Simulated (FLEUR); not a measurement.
```yaml
crystal:
  lattice:
    - [-1.56713, 1.56713, 1.56713]
    - [1.56713, -1.56713, 1.56713]
    - [1.56713, 1.56713, -1.56713]
  atoms:
    - { symbol: Mo, position: [0.00000, 0.00000, 0.00000] }
```

Method: FLEUR with LDA (Perdew-Zunger), all-electron FLAPW (FLEUR), scalar-relativistic valence.

The set-up and first iterations of a FLEUR log for Mo (Im-3m, 1 atom in the cell):

```
      Welcome to FLEUR        (www.flapw.de)
      MaX-Release 8.1          (www.max-centre.eu)

 ========== k-point set info ==========
 Selected k-point list: default-1
 k-point list type: mesh
 14 x 14 x 14
 Number of k points: 104

 ------------Calculation Setup---------------------------
           1           2           4           8          13          26          52         104
 Number of basis functions:          154
 Iteration:     1   Distance:      17.03731709 me/bohr^3
 Iteration:     2   Distance:      15.55103446 me/bohr^3
 Iteration:     3   Distance:       6.05846852 me/bohr^3
 Iteration:     4   Distance:       3.43092114 me/bohr^3
 Iteration:     5   Distance:       1.56671262 me/bohr^3
```

### Question
The Brillouin zone is integrated by the tetrahedron method, and the density is mixed by the Anderson scheme with alpha = 0.05. The run stops once the density distance falls below 0.00001 me/bohr^3, or after 80 iterations at most. Will it converge, and how will it end?

### Answer
The run ended unconverged after 80 iterations. The density distance stalled and was still about 0.02 me/bohr^3 at the end, far above the threshold. "Run finished successfully" says only that the program ended normally, not that the density converged. The log goes on:

```
   [... 71 lines left out ...]
 Iteration:    77   Distance:       0.01919103 me/bohr^3
 Iteration:    78   Distance:       0.01928777 me/bohr^3
 Iteration:    79   Distance:       0.02105711 me/bohr^3
 Iteration:    80   Distance:       0.01992137 me/bohr^3
 Run finished successfully
 Stop message:
   all done

[file out, last iteration]
             iter=     80
[...]
          total density-effective poten   -6.5876961648E+03
          total charge density-energy d   -1.1970854487E+02
 Updated energy parameters for spin:           1
[...]
 fermi energy and band-weighting factors:

[...]
FERMIE:
          first approx. to ef    (T=0)  :   0.621123 htr   (energy of the highest occ. eigenvalue)
          number of occ. states  (T=0)  :        729
          first approx. to seigv (T=0)  :  -4.185197 htr
          sum of weights of occ. states :   7.005831
          sum of semicore charge        :   0.000000 e
Tetrahedron method:
   fermi energy =   0.61975 dtot   14.00000 nelec   14.00000
          sum of valence eigenvalues=       -4.1911717618     sum of weights=  7.000000
          moment=    0.000000
 Direct bandgap for spin            1 :    2.4452577946650456E-002  Htr
   [... lines left out ...]
 ---->    free energy=                     -4045.4325239093 htr
   [... lines left out ...]
 ***** TOTAL FORCES ON ATOMS *****
 TOTAL FORCE FOR ATOM TYPE=  1  X=  0.000   Y=  0.000   Z=  0.000
                       FX_TOT= 0.000000 FY_TOT= 0.000000 FZ_TOT= 0.000000
No new postions, force convergence required= 0.00001; max force distance= 0.00000
---->    distance of charge densities for spin  1                 it=   80:     0.019921 me/bohr**3
GENERALIZED ANDERSON MIXING: alpha=   0.05000 History-length=1
     ******* it= 80  is completed********
```

The starting cell has typed, rounded lattice constants, without a prior relaxation at this level. Its lattice was rescaled by up to half a per cent. Values depend on the basis (sphere radii, cutoffs, local orbitals), which need not be converged.

The run was DFT, LDA (Perdew-Zunger), all-electron FLAPW (FLEUR), scalar-relativistic valence. Main settings of its input:

```
setting                     value
--------------------  -----------
Kmax                   4.3 1/bohr
GmaxXC                17.2 1/bohr
xcFunctional                   pz
jspins                          1
l_soc                           F
mode                        tetra
fermiSmearingEnergy    0.0001 Htr
mesh (inpgen div1-3)     14 14 14
inpgen gamma flag            true
Gmax                  17.2 1/bohr
numbands                        0
maxIterBroyd                   40
```
